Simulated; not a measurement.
**Computed paths: F vacancy in RbAlF4 (P4/mmm), charge state +1**

Defect: F vacancy in RbAlF4 (P4/mmm), charge state +1. These are PBE, PAW (plane waves to 420 eV) values and carry that method's errors.

Host: P4/mmm is the high-temperature phase of RbAlF4, treated here as a static crystal. On cooling, its AlF6 octahedra rotate in a pattern that doesn't fit three in-plane repeats, so barriers in the rotated phases may differ.

Settings: 108 host sites (3×3×2 cells), the relaxed PBE lattice, the Γ point alone, smearing 0.01 eV, spin-restricted, no image-charge correction. No zero-point or tunnelling terms. The charge state is imposed; whether it is stable for some Fermi level was not computed. Forms of the defect that were not tried may lie lower.

Barriers: single points on a 2×2×2 k-point mesh shifted by half a step at the bands' geometries.

| Route | Start site over the lowest site run (eV) | Hop (Å) | Forward barrier (eV) | Backward barrier (eV) | Neighbours at the start | Neighbours at the saddle | Saddle order | Forward, on the band's own sampling (eV) |
|---|---|---|---|---|---|---|---|---|
| one F atom jumps into the vacancy from a nearby F site (strongly reconstructed ends) | 0.00 | 2.74 | 0.53 | 0.53 | Al at 1.83, Al at 1.89 Å | Al at 1.73 Å | not checked, on a symmetry element | 0.53 |
| one F atom jumps into the vacancy from a nearby F site | 0.01 | 2.52 | 0.78 | 0.78 | Al at 1.83 Å | 2 Al at 3.29; 5 F at 3.43, 3 F at 3.44; 4 Rb at 2.71 Å | not checked, on a symmetry element | 0.78 |

Paths come from climbing-image nudged elastic band runs. Of the routes that converged and passed our checks, the lowest saddle point lies 0.53 eV above the lowest of the sites run (one F atom jumps into the vacancy from a nearby F site (strongly reconstructed ends)); other sites, such as split forms, and other routes may lie lower. A band can be held on a symmetry element, so unchecked saddle points there may be too high. A further band (one F atom jumps into the vacancy from a nearby F site, 1.29 Å) gave 0.008 eV forward on its own sampling, 0.018 eV above the lowest site run, but it is nearly flat, so it is not taken as a result.
